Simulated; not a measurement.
Band offset of SrTiO3/PbTiO3 (001) on SrTiO3 by the potential line-up, from a (001) superlattice of 4 unit cells of SrTiO3 and 4 of PbTiO3 (both in the cubic perovskite type), in-plane lattice that of SrTiO3 strained by +1 %; the cell holds Sr4O24Ti8Pb4 (PbTiO3 held in this type, which need not be the stable form; untilted and non-polar, as the cell's symmetry holds it, where a distortion can lie lower). Offsets are the edge of PbTiO3 less that of SrTiO3.

Levels used, each named beside its values: PBE (plane waves to 420 eV, PAW); HSE06 (plane waves to 420 eV, PAW). Geometries and values that name no level are of the first. No spin–orbit coupling; the runs are not spin-polarised; with elements this heavy it can move edges by tenths of an eV. Its k-point mesh 6×6×1, Fermi–Dirac width 0.01 eV. HSE06 ran on meshes of its own (5×5×5); its edges and gaps are taken over the mesh and over extra points off it, mostly where PBE has its edges.

```tsv
quantity (eV)	SrTiO3	PbTiO3
valence edge over the bulk's mean potential (HSE06)	4.702	4.311
conduction edge over the same (HSE06)	7.922	7.055
```

In the superlattice the mean electrostatic potential energy in PbTiO3 lies +0.917 eV against that in SrTiO3 (PBE).

**Question.** Work out the offsets.

**Answer.** Valence: 4.311 − (4.702) + (+0.917) = +0.53 eV. Conduction: 7.055 − (7.922) + (+0.917) = +0.05 eV.
